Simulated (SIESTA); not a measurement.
# A short convergence ladder for PbI₂ (P3m1, 6 atoms in the cell)

```yaml
crystal:
  lattice:
    - [4.64093, 0.00000, 0.00000]
    - [-2.32046, 4.01916, 0.00000]
    - [0.00000, 0.00000, 14.62399]
  atoms:
    - { symbol: Pb, position: [0.66667, 0.33333, 0.50352] }
    - { symbol: Pb, position: [0.33333, 0.66667, 0.00010] }
    - { symbol: I, position: [0.66667, 0.33333, 0.87135] }
    - { symbol: I, position: [0.33333, 0.66667, 0.37135] }
    - { symbol: I, position: [0.00000, 0.00000, 0.12855] }
    - { symbol: I, position: [0.00000, 0.00000, 0.62855] }
```

Base method: LDA PW92, numerical atomic orbitals DZP, PseudoDojo LDA standard norm-conserving potentials (rewritten from UPF to PSML) (SIESTA).

Base settings: XC.functional = LDA; XC.authors = PW92; potentials = PseudoDojo LDA standard; PAO.BasisSize = DZP; PAO.EnergyShift = 0.005 Ry; MeshCutoff = 400 Ry; kgrid.MonkhorstPack = 2 2 1; OccupationFunction = FD; ElectronicTemperature = 0.02 eV; MaxSCFIterations = 150.

**The setting basis size**

Level: DFT, LDA PW92, numerical atomic orbitals TZP, PseudoDojo LDA standard norm-conserving potentials (rewritten from UPF to PSML).

Moved along: PAO.BasisSize.

The second cell is the first with its lattice scaled by 0.98.

The mesh stays at the base's, so the ladder's end is converged at best in this setting alone.

The sets are ordered by size and need not be nested.

Only quantities that move along the ladder and can be compared are tabulated; the gap is left out on so coarse a mesh.

| basis (functions) | energy of the compressed cell less the first (meV/atom) | pressure (GPa) | largest difference of a force vector from the last step's (eV/Å) |
|---|---|---|---|
| SZ (34) | 7.69 | -0.44 | 0.325 |
| DZ (58) | -1.75 | -0.92 | 0.171 |
| SZP (64) | -15.84 | -1.68 | 0.111 |
| DZP (88) | -17.75 | -1.78 | 0.027 |
| TZP (112) | -18.89 | -1.83 | 0.000 |

Coarsest basis (functions) that holds the forces within 0.02 eV/Å: not settled: the last two steps still differ by 0.027 eV/Å, over half the tolerance, so the ladder does not show it.

Coarsest basis (functions) that holds the energy of the compressed cell less the first within 2 meV/atom: not settled: the last two steps still differ by 1.1 meV/atom, over half the tolerance, so the ladder does not show it.

Coarsest basis (functions) that holds the pressure within 1 GPa of the last step, with all finer ones: DZ (58); the step before is off by 1.4 GPa.

On the base run: the starting cell comes from a database of computed structures (which also holds hypothetical and non-ambient phases and stackings), without a prior relaxation at this level. Its lattice was rescaled by up to half a per cent. One atom was moved a little off its site on purpose. Values carry the incompleteness of an atom-centred basis.

Left out of this page: 1 run of the series failed or unconverged.
